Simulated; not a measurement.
Hypothetical rock salt WGe: strain tensor (xx, yy, zz, yz, xz, xy) = (+1.14, −1.03, −0.25, −0.18, −0.79, +0.16) %

Base system: WGe in the rock salt structure (space group Fm-3m, No. 225; a = 5.123 Å; a hypothetical phase, not in the database extracts checked; relaxed with 0.1 eV smearing). Axes: x, y, z lie along the cube axes.

Now apply this change: the symmetric strain tensor [0.0114 0.0016 -0.0079; 0.0016 -0.0103 -0.0017; -0.0079 -0.0017 -0.0025]; the atoms relax in the strained cell.

Method: r2SCAN (PAW; 500 eV plane waves; no SOC), earlier PAW set. k-mesh 19×19×19 (Γ-centred); smearing 0.1 eV (Fermi–Dirac).

| quantity | base | changed | shift |
|---|---|---|---|
| volume per atom | 16.81 Å³ | 16.78 Å³ | -0.03 Å³ |
| space group | Fm-3m (No. 225) | P-1 (No. 2) | – |
| shortest interatomic distance | 2.562 Å | 2.535 Å | -0.0264 Å |
| energy relative to the base (free energy F) | 0 meV/atom | +4.3 meV/atom | +4.3 meV/atom |
| pressure (mean of the normal stresses, compression positive) | 0.0 GPa | 0.4 GPa | +0.4 GPa |
| band gap | zero | zero | – |
| stress (xx, yy, zz, yz, xz, xy; compression positive) | – | (-3.6, 3.9, 1.0, 0.0, -0.1, 0.0) GPa | – |

Final structure:

```yaml
crystal:
  lattice:
    - [-0.01614, 2.53076, 2.55074]
    - [2.57059, -0.00038, 2.53499]
    - [2.59493, 2.53934, -0.02472]
  atoms:
    - { symbol: Ge, position: [0.00000, 0.00000, 0.00000] }
    - { symbol: W, position: [0.50000, 0.50000, 0.50000] }
```

Cost of the whole job for the changed cell (relaxation, final SCF and bands): about 5 core-minutes (a rough figure).

The xz shear stress has the sign that drives the shear further, not back: rock salt WGe is elastically unstable against shear at this level (negative C44) and is held here by its symmetry. Phonons were not computed. All final runs are without spin polarisation.
